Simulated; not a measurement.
MoS2 (2H layers), cell Mo32S64, begun in the crystal structure [in the run: it stayed crystalline; mean temperature 1111 K (target 1120 K)]; MD at a mean temperature of 1111 K and a mean pressure of 0.6 GPa, 1.9 ps sampled (in preparation the cell's angles were held), k-points: Γ only, no spin polarisation or spin-orbit coupling.

Prepared at the same level. The cell wasn't fully relaxed to the target pressure: the run's mean is 0.6 GPa. On the run's last frame a denser k-mesh moved the forces by 0.032 eV/Å rms, the static pressure by -0.39 GPa and the free energy by -16 meV/atom, which is about how far such values are converged. Warnings of the run: stress scf threshold loose, symmetry auto disabled.

Task: What is the computed first peak of g(Mo-S); Kohn-Sham gap at the supercell's Γ point, along the run (unnamed code with PBE + D3(BJ))?

Result: 
| Quantity | Result |
|---|---|
| first peak of g(Mo-S) | 2.40 Å, height 9.1 |
| Kohn-Sham gap at the supercell's Γ point, along the run | mean 0.66 eV, spread 0.06, from 0.49 to 0.78 eV |
